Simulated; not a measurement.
## Planar faults of La

In-plane lattice held at the perfect crystal's; energies per fault against the perfect crystal. Materials are held in the type named, stable or not.

Computed with PBE (plane waves to 420 eV, PAW). Scalar-relativistic, without spin–orbit coupling.

| fault | layers in the cell | energy (mJ/m²) | excess height (Å) |
|---|---|---|---|
| extrinsic fault in 3C | 10 | -20 | -0.07 |
| E fault in 2H | 11 | -120 | -0.01 |
| I1 fault in 2H | 12 | -70 | -0.02 |
| I2 fault in 2H | 14 | -85 | 0.00 |
| intrinsic fault in 3C | 8 | 25 | -0.01 |
| twin boundary in 3C | 12 | -10 | -0.02 |
